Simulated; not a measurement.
The parent structure is Cd in the hcp (Mg type) structure (space group P6_3/mmc, No. 194; a = 3.016 Å, c = 5.819 Å).

The other end (x = 1) is Be in the hcp (Mg type) structure (space group P6_3/mmc, No. 194): 7.91 Å³/atom, gap zero.

Computed with Kohn–Sham DFT with the PBE functional, run with PAW and 420 eV plane waves, without spin-orbit coupling.

Before the change:

- Volume per atom = 22.92 Å³
- Band gap = zero

The change: a fraction x = 0.75 of the Cd sites is given to Be, ordered in a cell of 8 atoms (starting symmetry Pmmn) and fully relaxed.

Tabulated Pauling electronegativity and covalent radius: Cd 1.69, 1.44 Å; Be 1.57, 0.96 Å.

Starting cell:

```yaml
crystal:
  lattice:
    - [-1.20390, 2.08521, 0.00000]
    - [0.00000, 0.00000, -4.64555]
    - [-7.22339, -4.17043, 0.00000]
  atoms:
    - { symbol: Be, position: [0.50000, 0.25000, 0.91667] }
    - { symbol: Cd, position: [0.00000, 0.25000, 0.66667] }
    - { symbol: Be, position: [0.50000, 0.25000, 0.41667] }
    - { symbol: Be, position: [0.00000, 0.25000, 0.16667] }
    - { symbol: Be, position: [0.00000, 0.75000, 0.83333] }
    - { symbol: Cd, position: [0.50000, 0.75000, 0.58333] }
    - { symbol: Be, position: [0.00000, 0.75000, 0.33333] }
    - { symbol: Be, position: [0.50000, 0.75000, 0.08333] }
```

Question: How does this affect the mixing energy?

Answer: The mixing energy is +0.20 eV/atom (to 0.01 eV only: unlike meshes or grids).

Question: What happens to the volume per atom?

Answer: The volume per atom drops by 11.11 Å³ (22.92 Å³ → 11.81 Å³).

Question: How does this affect the band gap?

Answer: The band gap is still zero.

These are small ordered cells, not random alloys; other orderings at the same x differ. No phonon test of stability was made. Under x(Be) = 0.75, 8 atoms, Pmmn the cell changed shape so far that it is another structure.
